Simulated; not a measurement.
**BaTiO3 under a change: biaxial strain +1.00 %, plane normal [111], relaxed out of plane**

Consider BaTiO3 in the cubic perovskite structure (space group Pm-3m, No. 221; a = 3.935 Å). Axes: x, y, z lie along the cube axes.

Modification: tensile biaxial strain of 1.00 % in the plane normal to [111], as in epitaxy on a mismatched substrate; the out-of-plane cell vector and the atoms relax.

Level of theory: Kohn–Sham DFT with the LDA functional, run with PAW and 420 eV plane waves, scalar-relativistic without spin-orbit coupling. Settings: 8×8×8 k-points, 0.05 eV Fermi–Dirac smearing.

| quantity | base | changed | shift |
|---|---|---|---|
| space group | Pm-3m (No. 221) | R-3m (No. 166) | – |
| shortest interatomic distance | 1.967 Å | 1.977 Å | +0.0095 Å |
| energy relative to the base (free energy F) | 0 meV/atom | +3.1 meV/atom | +3.1 meV/atom |
| band gap | 1.83 eV | 1.74 eV | -0.09 eV |
| gap character | – | indirect, T → Γ | – |
| smallest direct gap | 1.87 eV | 1.76 eV | -0.11 eV |
| electron mass | – | 0.65 mₑ out of plane, 0.51 mₑ in plane (at Γ) | – |
| hole mass | – | 2.1 mₑ out of plane, 0.93 mₑ in plane (at T) | – |
| out-of-plane strain | – | -0.56 % | – |
| ratio −ε⊥/ε∥ | – | 0.56 | – |

Masses are band curvatures over ±0.01 Å⁻¹ around the edge. No phonon test of stability was made. All final runs are without spin polarisation. Many cubic perovskites are stable only at high temperature; tilts and polar distortions were not tested. This is not the structure that BaTiO3 has at room temperature and ambient pressure. Labels are those of the standard path for the cell's own space group.
